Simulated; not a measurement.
A bare Fe wire along [100], 21 atoms a period, stretched and compressed along its axis from its relaxed period of 2.719 Å, atoms relaxed at each length.

Method: PBE (plane waves to 420 eV, PAW). Mesh 1×1×22. Collinear spin, started with parallel moments, and moments remain. Periodic along z alone, with about 11 Å of vacuum beside it. An idealised model, cut from the bulk lattice. Only distortions within the start's symmetry and period were free. No Hubbard term is applied. Fermi–Dirac width 0.05 eV. Buckling under compression is shut out by symmetry and the short period. Energies are free energies at a Fermi–Dirac width of 0.05 eV, from the unstrained cell.

```json
[
 {"strain (%)": "-3.0", "energy (meV a period)": "+138", "axial force (nN)": "-5.66"},
 {"strain (%)": "-1.5", "energy (meV a period)": "+32", "axial force (nN)": "-2.66"},
 {"strain (%)": "0.0", "energy (meV a period)": "0", "axial force (nN)": "+0.02"},
 {"strain (%)": "+1.5", "energy (meV a period)": "+27", "axial force (nN)": "+2.05"},
 {"strain (%)": "+3.0", "energy (meV a period)": "+98", "axial force (nN)": "+3.49"},
 {"strain (%)": "+6.0", "energy (meV a period)": "+342", "axial force (nN)": "+5.91"}
]
```

The slope of the force at zero strain is 160 nN.
